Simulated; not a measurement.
Start of a relaxation of MoTe2 on HfS2 (HfS2 octahedral (1T); MoTe2 trigonal-prismatic (1H); facing atoms over hollows or bridges; layers strained to one cell):

```
CELL_PARAMETERS angstrom
      3.61773     0.00000     0.00000
     -1.80887     3.13305     0.00000
      0.00000     0.00000    27.62000
ATOMIC_POSITIONS crystal
  S  0.66667 0.33333 0.32585
  Hf 0.00000 0.00000 0.37835
  S  0.33333 0.66667 0.43085
  Te 0.66667 0.33333 0.54308
  Mo 0.00000 0.00000 0.60862
  Te 0.66667 0.33333 0.67415
```

These are PBE (plane waves to 420 eV, PAW) values and carry that method's errors. No spin–orbit coupling; the runs are not spin-polarised. Its k-point mesh 9×9×1, Fermi–Dirac width 0.01 eV. A dipole correction is on.

Without a dispersion term the force test is met over a range of spacings. Held fixed: the whole cell; free forces relaxed under 0.012 eV/Å.

**Question.** What does it relax into, and how much energy is released?

**Answer.** The energy falls by 0.057 eV, and the end has space group P3m1, which the start had and the run cannot lower; the largest move of an atom within the cell is 0.505 Å (Te4).

```
CELL_PARAMETERS angstrom
      3.61773     0.00000     0.00000
     -1.80887     3.13305     0.00000
      0.00000     0.00000    27.62000
ATOMIC_POSITIONS crystal
  S  0.66667 0.33333 0.30800
  Hf 0.00000 0.00000 0.36091
  S  0.33333 0.66667 0.41391
  Te 0.66667 0.33333 0.56138
  Mo 0.00000 0.00000 0.62602
  Te 0.66667 0.33333 0.69068
```
